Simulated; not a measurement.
# PtSe2: axis ratio against pressure

PtSe2 (1T layered, P-3m1, 19.794 Å³/atom at rest, c along z) under hydrostatic pressure, with the cell free. PBE-D3(BJ) in a plane-wave DFT program (PAW, default set), 420 eV, 14×14×10 Γ-centred mesh, Fermi-Dirac smearing 0.05 eV; ions are relaxed within the symmetry of each cell.

Here P stands for pressure and y for c/a.

```
pressure (GPa)    c/a
--------------  -----
-2.0            1.328
-1.0            1.297
0.0             1.277
0.3             1.273
0.7             1.267
1.5             1.257
5.0                 ?
```

Fit y of the 6 rows that show it with a straight line. Means: P -0.083333, y 1.2832. About the means, the sum of products is -0.15712 and the sum of squares of P is 7.7883; the slope is their ratio. Least squares gives y = 1.2815 - 0.02017·P. Residuals (row less fit): 0.0062, -0.0047, -0.0045, -0.0024, -0.0004, 0.0058; standard error 0.0055 (degrees of freedom: 4).

**Question.** What does the fit predict for y at P = 5.0, and how far is the calculated value from it?

**Answer.** y = 1.2815 - 0.02017 × 5.0 = 1.1806. The calculation gives 1.228, 0.0474 above the prediction (47.4 % of the range of y in the table once this value is filled in). The row lies outside the fitted rows, so this is an extrapolation. From the scatter of the fitted rows alone, a prediction at this place has a standard error of 0.0116, so the miss is 4.1 times that.

One order more, fitted to all 8 runs of the series, follows each within 0.004, so the miss comes from the smooth bend of the curve, which flattens as pressure rises. A quadratic fitted to the six rows alone wouldn't settle it, as higher terms count this far out. This level leaves no gap over 0.05 eV at pressure -2.0, -1.0, 0.0, 0.3, 0.7, 1.5, 5.0, where the mesh may be coarse. Other structures, which can take over under pressure, weren't tried. Rows are the converged runs of the series near zero and its far end; series whose fitted rows scatter by over a few per cent of the range, as at a crossing or softening among them, aren't shown in this form. Most that stay on the fit to the last digits aren't either.
